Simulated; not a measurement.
## WSi2: alloy series

Start from WSi₂ (space group I4/mmm, No. 139; a = 3.229 Å, c = 7.867 Å).

The other end (x = 1) is Os2W (space group I4/mmm, No. 139; a hypothetical phase, not in the database extracts checked): 15.30 Å³/atom, gap zero; this end may not be an ambient phase.

Os replaces a fraction x of Si; each row is one arrangement (x, atoms in the cell, starting space group or random), fully relaxed.

All numbers come from DFT with PBE, PAW potentials and a 420 eV plane-wave cutoff, spin-orbit coupling left out.

Notes on the quantities. mixing energy: to 0.01 eV only: unlike meshes or grids; against an end that may be hypothetical.

| variant | mixing energy | volume per atom |
|---|---|---|
| base | – | 13.67 Å³ |
| x(Os) = 0.375, 12 atoms, Pmm2 | -0.04 eV/atom | 14.18 Å³ |
| x(Os) = 0.5, 9 atoms, I4mm | -0.08 eV/atom | 14.18 Å³ |
| x(Os) = 0.5, 12 atoms, Pnma | -0.18 eV/atom | 14.36 Å³ |
| x(Os) = 0.625, 12 atoms, P4mm | -0.21 eV/atom | 14.30 Å³ |
| x(Os) = 0.625, 12 atoms, Cm | -0.02 eV/atom | 14.97 Å³ |

These are small ordered cells, not random alloys; other orderings at the same x differ. Stability against distortions was not tested. The final runs are not spin-polarised. Os2W has a high density of states at the Fermi level and may be magnetic at this level. Under x(Os) = 0.375, 12 atoms, Pmm2, x(Os) = 0.5, 9 atoms, I4mm and x(Os) = 0.5, 12 atoms, Pnma and more the cell changed shape so far that it is another structure.
